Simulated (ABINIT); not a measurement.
Short convergence ladders for FePt (P4mm, 2 atoms in the cell)

```xyz
2
Lattice="2.7336 0.0000 0.0000 0.0000 2.7336 0.0000 0.0000 0.0000 3.7285" Properties=species:S:1:pos:R:3 pbc="T T T"
Fe     0.0000     0.0000     0.0500
Pt     1.3668     1.3668     1.8643
```
Moments meant for the start (each program seeds them in its own way; μB, in the order of the atoms Fe Pt): 3.0 0.0.

Base method: PBE, norm-conserving pseudopotentials (PseudoDojo nc-sr-05 PBE standard) (plane waves; ABINIT 10.0.3).

Base settings: pseudos = [Fe.upf, Pt.upf]; ecut = 45 Ha; nsppol = 2; occopt = 7; tsmear = 0.1 eV; ngkpt = 4 4 3; nshiftk = 1; shiftk = 0 0 0; potentials = PseudoDojo nc-sr-05 PBE standard; nband = 25.

The count of work is k-points × plane waves × bands × iterations; it is no time. Core times come from one kind of shared machine, to one figure; runs under 30 s give none.

**The plane-wave cutoff**

The mesh stays at the base's, so the ladder's end is converged at best in this setting alone.

Only quantities that move along the ladder and can be compared are tabulated.

All runs end with a net moment. At 16 Ha it is clearly smaller than at the finer cutoffs, so that row's differences include a change in the magnetisation.

| ecut | free energy less the last step's (meV/atom) | pressure (GPa) | largest difference of a force vector from the last step's (eV/Å) | net moment (μB/atom) | count of work / last | core time / last (rough) |
|---|---|---|---|---|---|---|
| 16 Ha | 42311.77 | -1041.14 | 0.068 | 1.386 | 0.14 | 0.1 |
| 20 Ha | 18483.24 | -637.11 | 0.058 | 1.695 | 0.12 | 0.2 |
| 25 Ha | 5359.12 | -282.43 | 0.118 | 1.671 | 0.16 | 0.1 |
| 45 Ha | 1.51 | 1.60 | 0.000 | 1.670 | 0.43 | 0.3 |
| 79 Ha | 0.00 | 1.63 | 0.000 | 1.670 | 1.0 | 1 |

Coarsest ecut that holds the pressure within 0.2 GPa of the last step, with all finer ones: 45 Ha, at 0.43 of the last step's count of work and about 0.3 of the last step's time; the step before is off by 280 GPa.

Coarsest ecut that holds the free energy within 5 meV/atom of the last step, with all finer ones: 45 Ha, at 0.43 of the last step's count of work and about 0.3 of the last step's time; the step before is off by 5400 meV/atom.

Coarsest ecut that holds the net moment within 0.02 μB/atom of the last step, with all finer ones: 25 Ha, at 0.16 of the last step's count of work and about 0.1 of the last step's time; the step before is off by 0.025 μB/atom.

At the lowest cutoff the pressure lies 1040 GPa under the last step's, the usual sign of Pulay stress in an incomplete plane-wave basis.

**The cutoff for other potential files**

Level: DFT, PBE, plane waves, norm-conserving pseudopotentials (PseudoDojo nc-sr-05 PBE stringent).

In this ladder: potentials = PseudoDojo nc-sr-05 PBE stringent.

The mesh stays at the base's, so the ladder's end is converged at best in this setting alone.

Only quantities that move along the ladder and can be compared are tabulated.

| ecut | free energy less the last step's (meV/atom) | pressure (GPa) | largest difference of a force vector from the last step's (eV/Å) | count of work / last | core time / last (rough) |
|---|---|---|---|---|---|
| 27 Ha | 10849.51 | -394.72 | 0.021 | 0.22 | 0.2 |
| 41 Ha | 486.52 | -42.23 | 0.003 | 0.42 | 0.4 |
| 59 Ha | 0.53 | 1.34 | 0.000 | 0.76 | 0.7 |
| 71 Ha | 0.00 | 1.35 | 0.000 | 1.0 | 1 |

Coarsest ecut that holds the forces within 0.01 eV/Å of the last step, with all finer ones: 41 Ha, at 0.42 of the last step's count of work and about 0.4 of the last step's time; the step before is off by 0.021 eV/Å.

Coarsest ecut that holds the pressure within 0.05 GPa of the last step, with all finer ones: 59 Ha; the step before is off by 44 GPa.

Coarsest ecut that holds the free energy within 5 meV/atom of the last step, with all finer ones: 59 Ha; the step before is off by 490 meV/atom.

At the lowest cutoff the pressure lies 396 GPa under the last step's, the usual sign of Pulay stress in an incomplete plane-wave basis.

On the base run: the starting cell has typed, rounded lattice constants, without a prior relaxation at this level. Its lattice was rescaled by up to half a per cent. One atom was moved a little off its site on purpose. The magnetic order is the one reached from the typed start; others were not searched systematically. Without a gap this mesh is coarse (it stands for a supercell whose shortest vector is 11 Å).
